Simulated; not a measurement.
# What uniaxial strain ε_xx = +2.63 % does to BAs

Start from BAs in the zinc blende structure (space group F-43m, No. 216; a = 4.7826 Å). Axes: x, y, z lie along the cube axes.

One thing is altered: uniaxial strain ε_xx = +2.63 %, all other strain components held at zero; the atoms relax in the strained cell.

Computed with r2SCAN (PAW; 500 eV plane waves; without spin-orbit coupling), earlier PAW set. Settings: 12×12×12 k-points, 0.05 eV Fermi–Dirac smearing.

- Volume per atom: 14.03 Å³ (base 13.67 Å³)
- Space group: I-4m2 (No. 119) (base F-43m (No. 216))
- Energy relative to the base (free energy F): +8.4 meV/atom
- Pressure (mean of the normal stresses, compression positive): -3.48 GPa (base 0.00 GPa)
- Band gap: 1.20 eV (base 1.38 eV)
- Gap character: indirect, Γ → Γ–X (82 % along)
- Smallest direct gap: 3.26 eV (base 3.44 eV)
- Electron mass (principal values): 0.21, 0.21, 1.0 mₑ (off the special points) (base 0.21, 0.21, 1.1 mₑ (off the special points))
- Valence-band top at Γ (three highest levels, from the VBM): 0.00, 0.00, -0.27 eV (base 0.00, 0.00, 0.00 eV)
- Valley order (the lowest conduction-band minima on the path, energy above the VBM, named in the base's zone): a point along [001], about 1.1 Å⁻¹ from Γ 1.20 eV; a point along [100], about 1.1 Å⁻¹ from Γ 1.55 eV; L along [1-11] 2.65 eV (base a point along ⟨100⟩, about 1.0 Å⁻¹ from Γ 1.38 eV)
- Stress (xx, yy, zz, yz, xz, xy; compression positive): (-7.38, -1.52, -1.52, 0.00, 0.00, 0.00) GPa

Final structure:

```yaml
crystal:
  lattice:
    - [0.00000, 2.39129, 2.39129]
    - [2.45418, 0.00000, 2.39129]
    - [2.45418, 2.39129, 0.00000]
  atoms:
    - { symbol: As, position: [0.75000, 0.75000, 0.75000] }
    - { symbol: B, position: [0.00000, 0.00000, 0.00000] }
```

Masses are band curvatures over ±0.01 Å⁻¹ around the edge. Whether these cells are dynamically stable was not tested. k-point labels follow each cell's own Brillouin zone.
